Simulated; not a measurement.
A working input for a (001) slab of Dy (cut from a parent of space group no. 194; 4 atoms in the cell) (DFT, PBE, plane waves, PAW files):

Input:
```yaml
crystal:
  lattice:
    - [3.64062000, 0.00000000, 0.00000000]
    - [-1.82031000, 3.15286900, 0.00000000]
    - [0.00000000, 0.00000000, 20.36460000]
  atoms:
    - { symbol: Dy, position: [0.32552300, 0.65478800, 0.29421100], spin: 5.0 }
    - { symbol: Dy, position: [0.66638800, 0.33867100, 0.43154600], spin: 5.0 }
    - { symbol: Dy, position: [0.33197600, 0.66831800, 0.56883100], spin: 5.0 }
    - { symbol: Dy, position: [0.67611300, 0.33822300, 0.70541200], spin: 5.0 }
kpoints:
  mp_grid: { grid: [5, 5, 1] }
hamiltonian:
  xc: pbe
  pseudopotentials: { paw: { folder: ./paw }, kind: paw }
magnetization:
  spin_polarized: true
efield:
  axis: 3
  dipole_correction: true
scf:
  occupations: { method: gaussian, width: 0.0147 Ry }
output:
  forces: true
  eigenvalues: true
```

The run converged in 73 iterations: free energy E − TS (on the zero of these files) -42422.0943 eV; Fermi level (on the code's own zero) 5.48 eV; largest force (vector length) 0.198 eV/Å; size of the cell's spin moment 19.68 μB. Each of these slips is then made, one at a time:

(1)
```diff
+  max_iter: 2
```

(2)
```diff
-    - { symbol: Dy, position: [0.32552300, 0.65478800, 0.29421100], spin: 5.0 }
+    - { symbol: dy, position: [0.32552300, 0.65478800, 0.29421100], spin: 5.0 }
```

Question: How does each altered input end?

Answer: 
(1) An iteration limit that is too low. The run ended unconverged after 2 iterations.
```
did not converge after 2 iterations: dr2 = 5.27e0 (threshold 1.00e-7), under the density mixer `msr1`, the choice of which `scf.mixing.algorithm: auto` left to the run (`scf.mixing.algorithm: msr1` with `scf.mixing.negative_modes: turned` runs it from the first mix; on a metal `scf.mixing.preconditioner: ldos` does); raise `scf.max_iter`, which nee [...]
```

(2) A mistyped element symbol. The program stopped before any SCF iteration.
```
Error: YAML parse error: error: line 7 column 17: `dy` is not an element symbol (H … Og, case-exact)
 --> <input>:7:17
  |
5 |     - [0.00000000, 0.00000000, 20.36460000]
6 |   atoms:
7 |     - { symbol: dy, position: [0.32552300, 0.65478800, 0.29421100], spin: 5.0 }
  |                 ^ `dy` is not an element symbol (H … Og, case-exact)
8 |     - [...]
```

The starting cell comes from a database of computed structures (which also holds hypothetical and non-ambient phases and stackings), without a prior relaxation at this level. The slab is cut from that crystal, and its faces are unrelaxed. Its atoms were displaced at random. The magnetic order is the one reached from the typed start; others were not searched systematically. With U or open f shells several self-consistent states can exist. The f electrons are in the valence without U or exact exchange, which can misplace them near the Fermi level. Spin-orbit terms, which matter for f shells, are left out. Without a gap this mesh is coarse (it stands for a supercell whose shortest in-plane vector is 18 Å).

Left out of this page: 3 runs of the series with a known weakness of the program.
